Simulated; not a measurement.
Consider TiS2 in the CdI2 type structure (space group P-3m1, No. 164; layered, stacked along the Cartesian z axis).

```xyz
3
Lattice="3.3606 0.0000 0.0000 -1.6803 2.9104 0.0000 0.0000 0.0000 5.5224" Properties=species:S:1:pos:R:3 pbc="T T T"
Ti     0.0000     0.0000     0.0000
S      0.0000     1.9402     1.4279
S      1.6803     0.9701     4.0945
```

The other end (x = 1) is TiTe₂ in the CdI2 type structure (space group P-3m1, No. 164; layered, stacked along the Cartesian z axis): 25.19 Å³/atom, gap zero.

Method: PBE-D3(BJ) (plane waves to 420 eV, PAW, scalar-relativistic without spin-orbit coupling).

For the base:

| Quantity | Result |
|---|---|
| Volume per atom | 18.00 Å³ |

Now apply this change: Te replaces 50.0 % of the S, ordered in a cell of 6 atoms (starting symmetry P2_1/m) and fully relaxed.

Starting cell:

```yaml
crystal:
  lattice:
    - [-3.57080, 0.00000, 0.00000]
    - [0.00000, 0.00000, -5.86788]
    - [0.00000, -6.18480, 0.00000]
  atoms:
    - { symbol: Ti, position: [0.00000, 0.00000, 0.00000] }
    - { symbol: Ti, position: [0.50000, 0.00000, 0.50000] }
    - { symbol: Te, position: [0.00000, 0.74143, 0.66667] }
    - { symbol: S, position: [0.50000, 0.74143, 0.16667] }
    - { symbol: Te, position: [0.50000, 0.25857, 0.83333] }
    - { symbol: S, position: [0.00000, 0.25857, 0.33333] }
```

How does this affect the mean first-shell distances and volume per atom?

The mean first-shell distances is S–Ti 2.385 Å (end compound 2.409 Å), Te–Ti 2.782 Å (end compound 2.748 Å); the volume per atom goes up by 4.44 Å³ to 22.44 Å³.

Each cell is one ordered arrangement of few atoms, which overstates ordering effects compared with a random alloy. No phonon test of stability was made. All final runs are without spin polarisation. A zero or small gap of TiS2 can be the functional's error rather than a property of the material.

The program is a first-principles code.
